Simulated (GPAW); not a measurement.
A self-consistent single point of PbTe (I4mm, 2 atoms in the cell) with GPAW.

Method of the run: GPAW 25.7.0 with PBE, LCAO dzp, GPAW PAW datasets PBE (gpaw-data 1.0.1).

```yaml
crystal:
  lattice:
    - [0.00000, 3.22031, 3.22031]
    - [3.22031, 0.00000, 3.22031]
    - [3.22031, 3.22031, 0.00000]
  atoms:
    - { symbol: Te, position: [0.50776, 0.50776, 0.49224] }
    - { symbol: Pb, position: [0.00000, 0.00000, 0.00000] }
```

Reference input (self-consistent single point, DFT PBE, LCAO dzp, GPAW PAW datasets PBE (gpaw-data 1.0.1)): mode = lcao; h = 0.18 Å; basis = dzp; xc = PBE; kpts = 3 3 3; mesh shift (steps) = 0 0 0; occupations.name = fermi-dirac; occupations.width = 0.05 eV; symmetry.symmorphic = false; symmetry.tolerance = 0.0005; maxiter = 150. This run's input differs from it in these lines:

```diff
@@ -12,5 +12,6 @@
 calc = GPAW(mode='lcao',
-            h=0.18,
+            h=0.215,
             basis='dzp',
             xc='PBE',
+            setups={'Te': '16'},
             kpts=(3, 3, 3),
```

Output, abridged:

```
     iter     time        total  log10-change:
                         energy   eigst   dens
iter:   1 --:--:--    -6.805476        c
iter:   2 --:--:--    -6.775096        c -1.66
iter:   3 --:--:--    -6.661491        c -1.69
iter:   4 --:--:--    -6.668703        c -2.04
iter:   5 --:--:--    -6.657598c       c -2.16
iter:   6 --:--:--    -6.656458c       c -2.73
iter:   7 --:--:--    -6.656424c       c -3.55
iter:   8 --:--:--    -6.656413c       c -3.70
iter:   9 --:--:--    -6.656413c       c -4.41c
Converged after 9 iterations.

Dipole moment: (-2.854329, -2.854329, -2.799251) |e|*Ang

Energy contributions relative to reference atoms: (reference = -752065.146801)

Kinetic:        +20.049179
Potential:      -19.447856
External:        +0.000000
XC:              -7.735806
Entropy (-ST):   -0.000000
Local:           +0.478070
SIC:             +0.000000
--------------------------
Free energy:     -6.656413
Extrapolated:    -6.656413

Showing only first 2 kpts
 Kpt  Band  Eigenvalues  Occupancy
  0    13      4.46566    2.00000
  0    14      4.46604    2.00000
  0    15      9.95285    0.00000
  0    16      9.95498    0.00000

  1    13      3.83846    2.00000
  1    14      4.17884    2.00000
  1    15      8.85747    0.00000
  1    16      8.90717    0.00000

Fermi level: 6.44026

Gap: 1.899 eV
Transition (v -> c):
  (s=0, k=5, n=14, [0.33, 0.33, 0.33]) -> (s=0, k=5, n=15, [0.33, 0.33, 0.33])
No difference between direct/indirect transitions
Energy (eV): -6.656413

Forces in eV/Ang:
  0 Te    0.00000    0.00000    0.00728
  1 Pb    0.00000    0.00000    0.00960
```

The run converged in 9 iterations. Against the reference run the largest force goes from 0.033 to 0.010 eV/Å and the gap on the mesh moves little (1.905 to 1.899 eV). The forces on the two atoms point the same way instead of cancelling, so they are dominated by numerical error, and the smaller value is no sign of better forces. The 3×3×3 mesh misses the L point, where rocksalt PbTe has its band edges, so both gaps are far wider than the true PBE gap.

The starting cell has typed, rounded lattice constants, without a prior relaxation at this level. Its lattice was rescaled by up to half a per cent. One atom was moved a little off its site on purpose. Spin-orbit coupling is off. Values carry the incompleteness of an atom-centred basis.
